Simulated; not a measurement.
Response to strain in MgS

Consider MgS in the rock salt structure (space group Fm-3m, No. 225; a = 5.2296 Å). Axes: x, y, z lie along the cube axes.

Strains are applied to the cell and any free atomic positions relax; under biaxial strain the out-of-plane vector relaxes too.

Level of theory: PBE (PAW; 420 eV plane waves; spin-orbit coupling left out), earlier PAW set.

Candidates:
(a) uniaxial strain ε_zz = +1.04 %
(b) tensor shear ε_xz = +0.49 %
(c) isotropic strain −4.33 %
(d) biaxial strain −4.53 %, plane normal [001], relaxed out of plane

Before the change:

The smallest direct gap comes out as 3.60 eV.

Question: Order them by smallest direct gap, highest first.

Answer: (c) isotropic strain −4.33 % (4.72 eV), (d) biaxial strain −4.53 %, plane normal [001], relaxed out of plane (3.93 eV), (b) tensor shear ε_xz = +0.49 % (3.56 eV), (a) uniaxial strain ε_zz = +1.04 % (3.49 eV)

Stability against distortions was not tested.
